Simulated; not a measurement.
## Worked example: self-consistent single point of Li3N (P6mm, 4 atoms in the cell) in the unnamed code

Method: PBE (plane waves, PAW; the unnamed code).

Input as run:

Unnamed-code input:
```yaml
crystal:
  lattice:
    - [1.815875, -3.145188, 0.000000]
    - [1.815875, 3.145188, 0.000000]
    - [0.000000, 0.000000, 3.850650]
  atoms:
    - { symbol: Li, position: [0.333333, 0.666667, 0.000000] }
    - { symbol: Li, position: [0.666667, 0.333333, 0.000000] }
    - { symbol: Li, position: [0.000000, 0.000000, 0.512985] }
    - { symbol: N, position: [0.000000, 0.000000, 0.000000] }
basis:
  ecutwfc: 420.0
kpoints:
  mp_grid:
    grid: [8, 8, 7]
hamiltonian:
  xc: pbe
  pseudopotentials:
    kind: paw
scf:
  occupations:
    method: fermi_dirac
    width: 0.01
output:
  forces: true
  eigenvalues: true
  stress: true
```

Log, with long lists cut:

```
WARN the atoms were moved onto the symmetric positions of the space group found under crystal.symmetry.tolerance 1.0e-5 (fractional …
WARN dft: RAYON_NUM_THREADS=1 ignored (pool sized by the plan → 1); use --threads N
Pseudopotentials: kind: paw
Pseudopotential: Li, paw, valence charge 3
Pseudopotential: N, paw, valence charge 5
Crystal: 4 atoms, lattice volume = 43.984 Å³
Basis set: ecut = 420 eV, 841 PW (Γ), exchange–correlation on 50×50×54 points (8 copies of the dense FFT grid, shifted against one another)
Bands: 11, of which v1, the nominal top of the filled ones, is band 7 counted from 1 (6 counted from 0)
Symmetry: 12 space group operations
Space group: P6mm (ITA 183), of the structure as read, at distance tolerance 3.5e-5 Å
k-points: 40 of 448 (time reversal used)
Initial density: superposition of atomic densities (neutral atoms: chi_scale 0, normalization atom), corrected by the library's trained network
Initial wavefunctions: pseudopotential atomic-orbital guess
Eigensolver: davidson
Functional: x = pbe(κ = 0.804, μ = 0.2195149727645171), c = pbe(β = 0.06672455060314922)
SCF iter   1: F=—  HF=-999.576041 eV  |F-HF|=—  |Δ(HF+E_count)|=         —  Δρ=7.40e-4  dr2=1.38e-4  ethr=1.77e-3  ⟨swp⟩=4.7  Hψ=2322  notcnv=0
all-band conjugate gradients solve this SCF's bands
preconditioner: auto → none
SCF iter   2: F=—  HF=-999.575670 eV  |F-HF|=—  |Δ(HF+E_count)|=   3.71e-4  Δρ=6.14e-4  dr2=1.70e-4  ethr=9.84e-7  ⟨swp⟩=2.0  Hψ=1080  notcnv=0
SCF iter   3: F=—  HF=-999.575694 eV  |F-HF|=—  |Δ(HF+E_count)|=   2.35e-5  Δρ=2.52e-4  dr2=2.33e-5  ethr=9.84e-7  ⟨swp⟩=1.9  Hψ=537  notcnv=0
SCF iter   4: F=—  HF=-999.575630 eV  |F-HF|=—  |Δ(HF+E_count)|=   6.34e-5  Δρ=5.41e-5  dr2=1.14e-6  ethr=1.67e-7  ⟨swp⟩=2.0  Hψ=563  notcnv=0
iter 5 did not close the SCF: its close was put off for the readings that it lacked (scf_convergence_deferred on its scf_iter line)
SCF iter   5: F=-999.575631 eV  HF=-999.575631 eV  |F-HF|=3.04e-8  |Δ(HF+E_count)|=   3.40e-7  Δρ=1.01e-5  dr2=4.64e-8  ethr=8.16e-9  ⟨swp⟩=2.0  Hψ=566  notcnv=0
SCF iter   6: F=-999.575631 eV  HF=-999.575631 eV  |F-HF|=4.03e-9  |Δ(HF+E_count)|=   2.55e-9  Δρ=3.51e-6  dr2=5.57e-9  ethr=3.32e-10  ⟨swp⟩=1.9  Hψ=1256  notcnv=0
SCF 1 converged in 6 iterations: F = -999.575631 eV  dr2 = 5.57e-9
SCF converged after 6 iterations
Free energy (F): -999.575631 eV
Harris-Foulkes:  -999.575631 eV  (|F-HF|=4.03e-9)
Internal energy: -999.575631 eV  (E = F + TS)
E sigma→0 (E₀):  -999.575631 eV
Fermi energy:    2.970829 eV
--- Per-component energies (eV) ---
  E_band       = -261.341276
  E_kinetic    = 197.460190
  E_local      = -653.391398  (includes V_loc(G=0)·N_el)
  E_nonlocal   = -53.753357
  E_hartree    = 212.134261
  E_xc         = -93.534311
  E_vxc        = -119.497819  (∫ρ·V_xc dr)
  E_paw        = -189.905757  (= ΣΔE_a)
  E_vpaw       = -56.426446  (= ΣTr[D̂ρ^β])
  E_aug_tail   = 0.000143  (compensation charges beyond the density's cutoff)
  E_ewald      = -418.585403
  E_smearing   = -0.000000  (= −TS)
  E_closure    = 0.000000  (closes the sum)
  Σ components = -999.575631   (vs F -999.575631, Δ=0.00e0)
--- Forces (eV/Å), atoms counted from 1 ---
  atom   1  Li    -0.00000000    -0.00000000     0.06466148
  atom   2  Li     0.00000000     0.00000000     0.06466148
  atom   3  Li     0.00000000     0.00000000    -0.44347494
  atom   4  N     -0.00000000     0.00000000     0.31416368
  max |Σ_I F_I| component: 1.17e-5 eV/Å
--- Stress (GPa, compression-positive) ---
        0.140093       0.000000      -0.000000
        0.000000       0.140093       0.000000
        0.000000       0.000000       0.833615
  P = ⅓ Tr σ = 0.3713 GPa (3.713 kbar)
  The stress holds the Pulay correction. Without it, at fixed plane waves, as pw.x and ABINIT print it: P = 0.1687 GPa
--- Band table (eV; the first three rows and the last of 40) ---
  k-point 0: bands = ["-42.0789", "-41.7320", "-41.5514", "-9.0503", "0.8840", "2.2165", "2.2165", "3.5120", "9.7455", "9.7455", "10.7722"]
  k-point 1: bands = ["-42.0784", "-41.7319", "-41.5517", "-9.0618", "0.5616", "2.2542", "2.2542", "4.0785", "9.8705", "9.8705", "10.5222"]
  k-point 2: bands = ["-42.0772", "-41.7318", "-41.5524", "-9.0875", "0.0632", "2.3425", "2.3425", "5.2261", "9.9325", "10.1924", "10.1924"]
  k-point 39: bands = ["-41.9265", "-41.8791", "-41.5512", "-9.0477", "1.0181", "1.2017", "1.9782", "4.4385", "5.7366", "11.2307", "12.8686"]
```

The run converged in 6 iterations.

The starting cell has typed, rounded lattice constants, without a prior relaxation at this level. Its lattice was rescaled by up to half a per cent. One atom was moved a little off its site on purpose. The unnamed code's pressure includes its estimate of the finite-basis (Pulay) stress.
